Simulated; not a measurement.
End structure of Cl on the 1x1 (0001) surface of hcp Ru, one in a 2x1 cell, started at the site 'bridge Ru-Ru (span 2.7 Å)':

```
CELL_PARAMETERS angstrom
      5.44280     0.00000     0.00000
     -1.36070     2.35680     0.00000
      0.00000     0.00000    25.50000
ATOMIC_POSITIONS crystal
  Ru 0.33333 0.33333 0.37633
  Ru 0.83333 0.33333 0.37633
  Ru 0.16667 0.66667 0.45766
  Ru 0.66667 0.66667 0.45766
  Ru 0.33244 0.33244 0.54274
  Ru 0.83133 0.33133 0.54230
  Ru 0.16876 0.66876 0.62389
  Ru 0.66972 0.66972 0.62361
  Cl 0.95820 0.95820 0.70079
```

Slab: 9 atoms, 6.3 Å thick at the start under the adsorbate (thin: gaps and levels are the slab's own); k 6x12x1, smearing 0.1 eV, dipole-corrected; 4 atoms held, the rest relaxed; start symmetry kept, larger cells not searched; no spin, no spin-orbit, no U, no dispersion correction. At the end it is bonded to 3 Ru. In PBE it is, or lies within 0.03 eV of, the lowest of the starts that converged.

A negative adsorption energy means that the adsorbate is more stable on the surface than in its reference.

Problem. Predict the change of the step from the bottom to the top vacuum level, against the clean slab from PBE.

Solution. 0.020 eV

Problem. What is the computed adsorption energy against ½ Cl2(g) (PBE)?

Solution. -1.58 eV

Problem. Estimate the work function of the top face that PBE returns for this input.

Solution. 4.98 eV
